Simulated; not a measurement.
Starting structure for the (21-32) surface of hcp Cd in its 1x1 cell, outermost plane spacing 0.31 Å in the ideal cut.

```yaml
crystal:
  lattice:
    - [6.46879, 0.00000, 0.00000]
    - [-2.84795, 7.50793, 0.00000]
    - [0.00000, 0.00000, 27.00000]
  atoms:
    - { symbol: Cd, position: [0.79497, 0.72713, 0.30307] }
    - { symbol: Cd, position: [0.31295, 0.01799, 0.31465] }
    - { symbol: Cd, position: [0.84892, 0.09969, 0.33782] }
    - { symbol: Cd, position: [0.36691, 0.39055, 0.34941] }
    - { symbol: Cd, position: [0.90288, 0.47225, 0.37257] }
    - { symbol: Cd, position: [0.42087, 0.76310, 0.38416] }
    - { symbol: Cd, position: [0.95684, 0.84481, 0.40733] }
    - { symbol: Cd, position: [0.47483, 0.13566, 0.41891] }
    - { symbol: Cd, position: [0.01080, 0.21737, 0.44208] }
    - { symbol: Cd, position: [0.52878, 0.50822, 0.45366] }
    - { symbol: Cd, position: [0.06476, 0.58993, 0.47683] }
    - { symbol: Cd, position: [0.58274, 0.88078, 0.48842] }
    - { symbol: Cd, position: [0.11871, 0.96249, 0.51158] }
    - { symbol: Cd, position: [0.63670, 0.25334, 0.52317] }
    - { symbol: Cd, position: [0.17267, 0.33505, 0.54634] }
    - { symbol: Cd, position: [0.69066, 0.62590, 0.55792] }
    - { symbol: Cd, position: [0.22663, 0.70761, 0.58109] }
    - { symbol: Cd, position: [0.74462, 0.99846, 0.59267] }
    - { symbol: Cd, position: [0.28059, 0.08017, 0.61584] }
    - { symbol: Cd, position: [0.79857, 0.37102, 0.62743] }
    - { symbol: Cd, position: [0.33455, 0.45273, 0.65059] }
    - { symbol: Cd, position: [0.85253, 0.74358, 0.66218] }
    - { symbol: Cd, position: [0.38850, 0.82529, 0.68535] }
    - { symbol: Cd, position: [0.90649, 0.11614, 0.69693] }
```

These are PBE (plane waves to 420 eV, PAW) values and carry that method's errors.

Set-up: 24 atoms, 10.6 Å thick at the start; mesh 6x5x1; 0.1 eV smearing; dipole correction on; all atoms relaxed; held to the start's symmetry, so lower structures may exist; no spin, no spin-orbit, no U.

Question: Which atoms move most when this structure relaxes, how far, and what energy is gained?

Answer: the energy falls by 0.78 eV. Moves over a fifth of the largest (Å, atoms counted from 1):

| atom | Δx | Δy | Δz |
|---|---|---|---|
| Cd2 | -1.18 | 0.06 | -0.23 |
| Cd23 | 1.18 | -0.06 | 0.23 |
| Cd6 | -0.85 | 0.00 | -0.72 |
| Cd19 | 0.85 | 0.00 | 0.72 |
| Cd4 | -0.58 | 0.07 | -0.49 |
| Cd21 | 0.58 | -0.07 | 0.49 |
| Cd3 | -0.66 | -0.13 | 0.28 |
| Cd22 | 0.66 | 0.13 | -0.28 |
| Cd1 | -0.49 | -0.12 | 0.48 |
| Cd24 | 0.49 | 0.12 | -0.48 |
| Cd8 | -0.60 | 0.06 | -0.30 |
| Cd17 | 0.60 | -0.06 | 0.30 |
| Cd12 | -0.34 | 0.05 | -0.51 |
| Cd13 | 0.34 | -0.05 | 0.51 |
| Cd7 | -0.10 | -0.12 | 0.52 |
| Cd18 | 0.10 | 0.12 | -0.52 |
| Cd10 | -0.37 | 0.08 | -0.34 |
| Cd15 | 0.37 | -0.08 | 0.34 |
| Cd11 | 0.14 | -0.10 | 0.31 |
| Cd14 | -0.14 | 0.10 | -0.31 |
| Cd5 | -0.25 | -0.13 | 0.15 |
| Cd9 | -0.08 | -0.09 | 0.30 |
| Cd16 | 0.08 | 0.09 | -0.30 |
| Cd20 | 0.25 | 0.13 | -0.15 |

Path of the relaxation:

| step | E − E_final (eV) | largest force component (eV/Å) |
|---|---|---|
| 1 | 0.784 | 0.321 |
| 3 | 0.266 | 0.110 |
| 5 | 0.075 | 0.036 |
| 7 | 0.034 | 0.040 |
| 10 | 0.022 | 0.027 |
| 12 | 0.006 | 0.019 |
| 14 | 0.001 | 0.025 |
| 16 | 0.000 | 0.007 |
